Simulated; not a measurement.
SiS2 (Ibam, No. 72), treated with r²SCAN+rVV10 (plane waves, PAW).

Run with plane-wave cutoff 560 eV, 8×8×8 k mesh, Fermi–Dirac smearing 0.01 eV, scalar-relativistic PAW data made under PBE.

Cell (relaxed at this level):

```
CELL_PARAMETERS angstrom
     -2.77319     4.76523     2.76261
      2.77319    -4.76523     2.76261
      2.77319     4.76523    -2.76261
ATOMIC_POSITIONS crystal
  Si 0.75000 0.75000 0.00000
  Si 0.25000 0.25000 0.00000
  S  0.88146 0.78926 0.67071
  S  0.11854 0.21074 0.32929
  S  0.61854 0.28926 0.90780
  S  0.38146 0.71074 0.09220
```

Problem. Estimate the band gap, smallest direct gap on the k points sampled and direct gap at Γ that the calculation returns.

Solution. 
band gap: 3.11 eV (indirect)
smallest direct gap on the k points sampled: 3.43 eV
direct gap at Γ: 4.37 eV

Static lattice: no zero-point or thermal effects.

Cost on a shared machine: around 90 core-seconds (rough).

The program is a code for electronic structure.
